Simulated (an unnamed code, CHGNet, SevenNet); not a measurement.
## Tetragonal perovskite PbTiO₃, elastic constant C33

Reference value: 60 GPa (measured, room temperature, no zero-point or thermal correction; as tabulated in arXiv:0803.1729).

```
level (code)     value (GPa)  cell (Å³/atom)
---------------  -----------  --------------
CHGNet 0.3.0            34.3           14.49
CHGNet-r²SCAN           59.6           12.86
SevenNet-l3i5           46.9           14.14
LDA (unnamed code)               …           12.05
PBE (unnamed code)            45.5           14.10
PBEsol (unnamed code)            …           12.71
r²SCAN (unnamed code)         45.9           13.25
HSE06 (unnamed code)          46.5           13.59
PBE0 (unnamed code)           46.6           13.54
```

**Question.** Some entries are withheld; supply them.

**Answer.** 
- LDA (unnamed code), value (GPa): 91.2
- PBEsol (unnamed code), value (GPa): 42.4

Differences against the reference: CHGNet 0.3.0 -43 %, CHGNet-r²SCAN -0.7 %, SevenNet-l3i5 -22 %, LDA +52 %, PBE -24 %, PBEsol -29 %, r²SCAN -24 %, HSE06 -22 %, PBE0 -22 %.

Leaving aside CHGNet 0.3.0 (doubt noted below): The reference is not for a static lattice or low temperature, so close values are not ranked against it. Off by more than 25 %, or 35 % on the side where a correction would as a rule narrow the miss (bounds picked here): LDA (+52 %), PBEsol (-29 %).

The measured value isn't corrected to a static lattice, so vibrations enter the comparison. A static lattice is as a rule stiffer than a warm one, by over a tenth in soft solids.  Density-functional levels without +SOC have no spin–orbit coupling. The relaxed cells differ mostly in the polar c axis: 4.05 Å in LDA, 4.27 Å in PBEsol, 4.49 Å in r²SCAN, 4.67 Å in PBE0, 4.69 Å in HSE06 and 4.78 Å in PBE, which is known to stretch this axis too far. C33 is thus compared between quite different tetragonal distortions. SevenNet-l3i5 (4.79 Å) follows PBE, while CHGNet 0.3.0 (5.01 Å) stretches the cell beyond every first-principles level here. Each level is taken at its own relaxed cell. Cutoffs differ between the levels. The unnamed code's density-functional and Hartree–Fock values are scalar-relativistic unless marked +SOC, with PAW data made under PBE.

Machine-learned potentials (CHGNet 0.3.0, CHGNet-r²SCAN, SevenNet-l3i5) are trained on DFT data: a solid inside that data is no test of them.

Differences are worked out from the printed values.
